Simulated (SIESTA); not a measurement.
Worked example: self-consistent single point of Ga (Cm, 4 atoms in the cell) in SIESTA.

Computed with GGA PBEsol, numerical atomic orbitals TZP, PseudoDojo PBEsol standard norm-conserving potentials (rewritten from UPF to PSML) run with SIESTA 5.4.2.

```xyz
4
Lattice="2.2487 -3.8108 0.0000 2.2487 3.8108 0.0000 0.0000 0.0000 4.5073" Properties=species:S:1:pos:R:3 pbc="T T T"
Ga     2.2487     2.6302     4.1923
Ga     2.2487     1.1806     1.8886
Ga     2.2487    -1.1806     2.6188
Ga     2.2487    -2.6302     0.3651
```

Reference input (self-consistent single point, DFT, GGA PBEsol, numerical atomic orbitals TZP, PseudoDojo PBEsol standard norm-conserving potentials (rewritten from UPF to PSML)): XC.functional = GGA; XC.authors = PBEsol; potentials = PseudoDojo PBEsol standard; PAO.BasisSize = TZP; PAO.EnergyShift = 0.01 Ry; MeshCutoff = 400 Ry; kgrid.MonkhorstPack = 3 3 3; OccupationFunction = MP; OccupationMPOrder = 0; ElectronicTemperature = 1160.45 K; MaxSCFIterations = 150; SCF.Mixer.Method = Pulay. This run's input differs from it in these lines:

```diff
@@ -27,3 +27,3 @@
 PAO.EnergyShift              0.01 Ry
-MeshCutoff                   400 Ry
+MeshCutoff                   280 Ry
 %block kgrid.MonkhorstPack
```

Output, abridged:

```
        iscf     Eharris(eV)        E_KS(eV)     FreeEng(eV)     dDmax    Ef(eV) dHmax(eV)
   scf:    1    -8301.762674    -8306.718935    -8306.719500  1.145420 -3.899449  3.442920
   scf:    2    -8307.358536    -8307.050197    -8307.052305  0.190280 -4.041193  2.205871
   scf:    3    -8307.418939    -8307.263440    -8307.270300  0.257364 -4.275809  0.141528
   scf:    4    -8307.267536    -8307.266073    -8307.272201  0.027595 -4.291994  0.061725
   scf:    5    -8307.266261    -8307.266203    -8307.272397  0.007672 -4.283241  0.012834
   scf:    6    -8307.266220    -8307.266214    -8307.272421  0.003257 -4.281288  0.005063
   scf:    7    -8307.266176    -8307.266195    -8307.272424  0.000356 -4.279840  0.000499
   scf:    8    -8307.266192    -8307.266194    -8307.272424  0.000046 -4.279799  0.000068
SCF Convergence by DM+H criterion
max |DM_out - DM_in|         :     0.0000461354
max |H_out - H_in|      (eV) :     0.0000676986
SCF cycle converged after 8 iterations

Using DM_out to compute the final energy and forces

siesta: E_KS(eV) =            -8307.2662

siesta: E_KS - E_eggbox =     -8307.2662

siesta: Atomic forces (eV/Ang):
     1    0.000000   -0.199650   -0.116603
     2   -0.000000    0.124769    0.111096
     3    0.000000   -0.138394   -0.023659
     4    0.000000    0.213277    0.027040
   Tot    0.000000    0.000002   -0.002126
   Max    0.213277
   Res    0.110792    sqrt( Sum f_i^2 / 3N )
   Max    0.213277    constrained

Stress tensor Voigt[x,y,z,yz,xz,xy] (kbar):        2.27      -24.58       29.04        1.89        0.00       -0.00
(Free)E + p*V (eV/cell)    -8307.3807
   [... lines left out ...]
siesta: FreeEng =     -8307.272424
   [... lines left out ...]
siesta:     0.001417   -0.000000    0.000000
siesta:    -0.000000   -0.015342    0.001180
siesta:     0.000000    0.001180    0.018127

siesta: Cell volume =         77.251097 Ang**3

siesta: Pressure (static):
siesta:                Solid            Molecule  Units
siesta:          -0.00001526          0.00003651  Ry/Bohr**3
siesta:          -0.00140110          0.00335265  eV/Ang**3
siesta:          -2.24480208          5.37153066  kBar
```

The run converged in 8 iterations. Against the reference run the free energy drops by 8.7 meV/atom, the pressure goes from -0.35 to -0.22 GPa, the largest force hardly changes (0.233 to 0.231 eV/Å) and the gap between filled and empty levels on the k-mesh stays at 0.127 eV. Gallium is a metal, so this is no real band gap but an artefact of the coarse 3 × 3 × 3 k-mesh.

The starting cell has typed, rounded lattice constants, without a prior relaxation at this level. Its lattice was rescaled by up to half a per cent. One atom was moved a little off its site on purpose. Values carry the incompleteness of an atom-centred basis.

Cost on one core of a shared machine: roughly 30 s.
